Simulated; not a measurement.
The complex Al vacancy + O interstitial in fcc Al (the Al site; off centre in the vacancy) and its isolated parts, neutral cells.

Calculation: PBE, PAW (plane waves to 420 eV). Cell and caveats: 108-site cell; 4×4×4 shifted k-points; not converged in cell size; the relaxation kept the symmetry of the starting site.

```csv
defect,charge,"E_f, elements as references (eV)"
Al vacancy,0,0.58
O interstitial [void with 4Al nearest],0,-3.40
Al vacancy + O interstitial,0,-1.97
```

Binding energy, the parts less the complex: 0.58 + -3.40 − (-1.97) = -0.85 eV: this arrangement lies above the separate parts. Symmetry held O on a fourfold axis through the vacancy (C4v), with four Al at 2.01 Å. Other positions of O beside the vacancy, such as a void with 4 Al nearest, weren't tried and may be lower, so this doesn't show that a vacancy and O don't bind.
